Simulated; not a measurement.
Band offsets of CdO less CaO at a (001) junction, both in the rock salt type on the lattice of CdO strained by -2 %, plain interfaces, from a 6/6 superlattice relaxed at PBE. Every level ran on that geometry; hybrids on coarser meshes.

Levels used, each named beside its values: PBE (plane waves to 420 eV, PAW); HSE06 (plane waves to 420 eV, PAW); HSE06 with spin-orbit coupling (plane waves to 420 eV, PAW). Geometries and values that name no level are of the first. Values not marked SOC have no spin–orbit coupling; PBE gaps are too small against experiment. Its k-point mesh 9×9×1, Fermi–Dirac width 0.01 eV. HSE06 ran on meshes of its own (6×6×4, 5×5×1, 5×5×4); its edges and gaps are taken over the mesh and over extra points off it, mostly where PBE has its edges.

```tsv
level	valence offset (eV)	conduction offset (eV)	alignment
HSE06	+0.31	-4.19	type I
HSE06+SOC	+0.30	-4.19	type I
```

Q: Why is there no PBE row?

A: PBE closes the gap, or all but closes it, in a layer or in the superlattice, so band counts don't tell its edges and its line-up can't be trusted.
